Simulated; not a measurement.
Structure of amorphous IGZO (In15Ga15Zn15O60) (periodic cell): The frame is taken from the quench, at a set temperature of 300 K (mean kinetic temperature of the stretch 310 K), run with the CHGNet potential and a short-range wall. O atoms were pushed apart under 1.9 Å during the dynamics, to hinder bonds among them. The volume is set by the preparation, not predicted. It is a model cell: composition and starting density were chosen by hand, and all elements were melted together. The stretch lasted under a few ps.

```
GaInZnO4
1.0
   11.10145     0.00000     0.00000
    0.00000    11.10145     0.00000
    0.00000     0.00000    11.10145
In Ga Zn O
15 15 15 60
Direct
  0.24850   0.42017   0.70590
  0.50342   0.16792   0.24335
  0.80087   0.21250   0.19717
  0.22880   0.87351   0.88953
  0.00847   0.97770   0.17729
  0.54033   0.68412   0.33485
  0.05180   0.22576   0.63070
  0.28445   0.08970   0.06649
  0.21287   0.06377   0.43294
  0.76838   0.32430   0.50781
  0.37472   0.87795   0.58710
  0.02595   0.23048   0.99462
  0.33864   0.44121   0.42279
  0.13892   0.29777   0.28024
  0.66407   0.82082   0.56720
  0.50864   0.31393   0.65576
  0.90759   0.71572   0.91219
  0.36107   0.65506   0.08266
  0.34370   0.36017   0.10631
  0.04073   0.52654   0.47405
  0.56751   0.08088   0.49481
  0.49762   0.51555   0.92540
  0.47847   0.59805   0.64474
  0.61187   0.43617   0.22141
  0.29404   0.84179   0.24299
  0.77533   0.45903   0.98099
  0.82495   0.24300   0.80169
  0.82652   0.59608   0.35332
  0.89510   0.02661   0.47907
  0.72816   0.92083   0.27173
  0.13845   0.54362   0.96677
  0.98378   0.97286   0.86735
  0.96329   0.47900   0.74423
  0.71164   0.53373   0.72258
  0.75134   0.72138   0.12158
  0.52483   0.91018   0.08365
  0.30327   0.13551   0.75480
  0.08347   0.81145   0.43925
  0.19563   0.68085   0.67997
  0.51648   0.04293   0.80839
  0.56986   0.25424   0.94778
  0.74535   0.01829   0.00075
  0.62142   0.75978   0.88479
  0.04103   0.69157   0.17989
  0.94337   0.78069   0.66361
  0.70778   0.35638   0.08960
  0.35667   0.32107   0.57678
  0.86937   0.63804   0.76000
  0.16747   0.09275   0.23315
  0.61628   0.68980   0.71778
  0.05126   0.97776   0.46940
  0.96487   0.14318   0.81048
  0.90514   0.37679   0.91408
  0.71346   0.16391   0.88805
  0.05903   0.43248   0.60337
  0.71474   0.70334   0.42099
  0.20174   0.26291   0.03987
  0.98674   0.64238   0.35015
  0.47921   0.22543   0.80293
  0.89659   0.09499   0.07361
  0.39360   0.96480   0.18129
  0.84250   0.90558   0.58721
  0.32163   0.78210   0.74925
  0.62101   0.80644   0.20445
  0.61291   0.21974   0.57994
  0.33282   0.31173   0.26173
  0.40175   0.51338   0.79096
  0.76305   0.63667   0.97735
  0.84612   0.87118   0.92052
  0.54649   0.96531   0.64047
  0.27399   0.03180   0.61936
  0.50186   0.49794   0.34257
  0.65953   0.05769   0.17524
  0.66547   0.27956   0.31520
  0.15869   0.46796   0.36706
  0.00355   0.63869   0.03553
  0.25952   0.51765   0.08731
  0.72554   0.56260   0.22166
  0.96907   0.31030   0.18552
  0.11275   0.82808   0.24897
  0.31640   0.56750   0.57661
  0.37365   0.69458   0.24455
  0.58735   0.45829   0.60843
  0.27899   0.87037   0.41296
  0.05508   0.82538   0.79909
  0.48985   0.73451   0.51521
  0.26288   0.79176   0.05652
  0.13260   0.54226   0.79566
  0.06252   0.68478   0.56045
  0.85676   0.83641   0.20957
  0.87833   0.17439   0.55141
  0.49745   0.67061   0.98128
  0.16900   0.26220   0.78317
  0.34742   0.02545   0.88705
  0.85568   0.04842   0.30724
  0.80603   0.36748   0.69217
  0.45171   0.20795   0.07072
  0.64137   0.94676   0.42312
  0.49046   0.44845   0.08790
  0.14138   0.23930   0.46532
  0.86972   0.46971   0.45491
  0.64136   0.45130   0.87221
  0.59570   0.93189   0.92095
  0.11223   0.00960   0.00394
  0.43285   0.10672   0.40914
```

Method: PBE, scalar-relativistic without spin-orbit coupling (plane waves to 420 eV, PAW). Sampling: the zone centre alone; Fermi-Dirac width 0.02 eV; no spin polarisation.

Task: What static pressure (without the ions' kinetic part) does the frame have on this sampling and cutoff?

Result: -0.29 GPa

Task: Give the forces on the atoms.

Result: 
```
atom     Fx     Fy     Fz
----  -----  -----  -----
In1    0.16   0.16  -0.35
In2    0.17  -1.16   1.53
In3    0.85  -0.26   0.04
In4   -0.13  -0.43  -0.19
In5   -0.05  -0.08   0.72
In6    0.54   0.15   0.59
In7    0.01   0.43  -0.11
In8   -0.43  -0.51   0.15
In9    1.41   0.13  -0.23
In10  -1.14  -0.27   0.11
In11   0.10  -0.44  -0.18
In12  -0.96  -0.19   0.15
In13   0.12   0.02   0.25
In14  -1.72  -0.78  -0.26
In15   0.68  -0.20   0.25
Ga16  -1.17   0.97   0.49
Ga17   0.13   0.00  -0.16
Ga18  -0.32   0.34   0.01
Ga19  -0.51   0.68  -1.09
Ga20  -0.15   1.00  -1.48
Ga21   0.14  -0.92   1.62
Ga22   0.56  -0.41  -0.13
Ga23  -0.52  -0.02  -0.51
Ga24   0.39  -0.44   0.01
Ga25  -1.36   0.45   0.30
Ga26  -0.39   0.91   0.12
Ga27   0.12   0.11   0.32
Ga28  -0.77   0.62   0.34
Ga29  -0.47  -0.53  -0.77
Ga30  -0.17   1.84   1.21
Zn31  -0.11   0.35  -0.12
Zn32  -0.59   0.41   0.09
Zn33  -0.01   0.53   0.18
Zn34   0.23  -0.19   0.05
Zn35   0.24  -0.11   0.81
Zn36   0.30   0.08   0.16
Zn37  -0.68   0.84  -0.05
Zn38   0.43  -0.55  -0.90
Zn39  -0.13  -0.23   0.05
Zn40   0.59  -0.39  -0.44
Zn41   1.14   0.34   0.32
Zn42   0.30  -0.16  -0.81
Zn43   0.11   0.08  -0.56
Zn44  -0.11   0.40   2.28
Zn45  -0.07   0.00  -0.39
O46   -0.18  -1.01   0.73
O47    0.51   0.05   0.53
O48    0.56  -0.34  -0.20
O49   -0.11   0.32   0.71
O50   -0.24   0.18   0.32
O51   -0.25  -0.25   0.23
O52   -0.24   0.40  -0.15
O53    0.56  -0.36  -0.55
O54   -0.73  -0.29   0.45
O55    0.38  -1.91   1.78
O56    0.27  -0.23   0.24
O57    1.34   0.90   0.55
O58   -0.35   0.14  -1.00
O59   -0.86   0.01  -1.40
O60   -0.20   0.51  -0.85
O61   -0.06   0.93  -0.66
O62   -0.42  -0.87   0.33
O63   -0.27  -0.09  -0.65
O64   -1.39  -0.01  -0.88
O65    1.91  -1.61  -1.66
O66    0.17  -0.23   1.10
O67    0.38  -0.32   0.09
O68   -0.05  -0.56  -0.49
O69   -0.14   0.31   0.32
O70   -0.60   0.76   0.06
O71   -0.30   0.49  -0.04
O72    0.61  -0.38  -0.37
O73   -0.59  -0.07  -0.85
O74   -0.62   0.86   0.25
O75    0.55   0.10  -0.27
O76   -0.21  -0.77  -2.61
O77    0.06  -0.35  -0.80
O78    0.03  -0.03   0.19
O79    0.77  -0.30  -0.35
O80    0.84   0.70   0.22
O81    0.22   0.07   0.23
O82    0.29  -0.10   0.09
O83   -0.56   0.96   0.30
O84   -0.28   0.58   0.56
O85    0.41  -0.20   0.49
O86   -0.22  -0.10   0.80
O87    0.29  -0.62  -0.47
O88   -0.10   0.45   0.99
O89    0.49   0.29   0.58
O90    0.84  -0.60  -0.99
O91    0.47   0.41   0.28
O92   -0.41   0.54   0.48
O93    0.67  -0.33  -1.02
O94   -0.30  -0.01   0.46
O95    0.54   0.10   1.70
O96    0.64   0.16   0.36
O97   -0.72   0.26  -0.22
O98    0.67   0.86  -0.80
O99   -0.61   0.11  -0.48
O100   0.13  -1.11  -0.21
O101  -0.37  -0.18  -0.29
O102   0.38  -0.44  -0.02
O103   0.00  -0.48   1.18
O104   0.10  -0.38  -0.74
O105  -0.44   0.49  -1.03
```
(forces in eV/Å)
